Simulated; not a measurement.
Start from SrVO3 in the cubic perovskite structure (space group Pm-3m, No. 221; a = 3.842 Å; ferromagnetic). Axes: x, y, z lie along the cube axes.

Calculations: r2SCAN/PAW, no spin-orbit coupling, earlier PAW set.

Before the change:

Largest site moment: 0.82 μB

It is then changed as follows: uniaxial strain ε_zz = −5.39 %, all other strain components held at zero; the atoms relax in the strained cell.

Q: Predict the new largest site moment.

A: The largest site moment falls by 0.08 μB, from 0.82 μB to 0.74 μB.

Q: What happens to the energy relative to the base?

A: The energy goes up by 42 meV/atom.

Real SrVO3 is a paramagnetic metal without magnetic order; the ferromagnetic state and its moments are those of the r2SCAN calculation. Other magnetic orders were not ruled out. Without a gap, meshes like the base's 12×12×12 leave anisotropic stresses uncertain by several tenths of a GPa, and small strain energies with them. No phonon test of stability was made. No Hubbard U is applied, and correlation can decide whether such a compound is a metal.
